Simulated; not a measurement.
## InSe, pressure series

The reference is InSe (space group R3m, No. 160; a = 4.020 Å, c = 25.247 Å (hexagonal axes); layered, stacked along the Cartesian z axis).

Cell and atoms are relaxed at each pressure.

Computed with DFT with r2SCAN+rVV10, PAW potentials and a 500 eV plane-wave cutoff, spin-orbit coupling left out, earlier PAW set.

Computed cases, in order: 0 GPa (base); pressure 3 GPa; pressure 30 GPa; pressure 50 GPa.

**Question.** Between which two neighbouring cases does the band gap open or close?

**Answer.** Between pressure 30 GPa (0.32 eV) and pressure 50 GPa (zero). The whole series: 0 GPa (base): 0.80 eV; pressure 3 GPa: 0.90 eV; pressure 30 GPa: 0.32 eV; pressure 50 GPa: zero.

The mesh was chosen for an insulator and is coarse for the gapless case. Load acts through the strain it causes; cell and atoms are relaxed under it. Whether these cells are dynamically stable was not tested. The layered R3m structure was kept throughout and no other phases were tried; real InSe turns into a metallic rock-salt phase well below 30 GPa, so the cases at 30 and 50 GPa are hypothetical. All final runs are without spin polarisation. The zero or small gap of InSe under pressure 50 GPa can change with the level of theory.
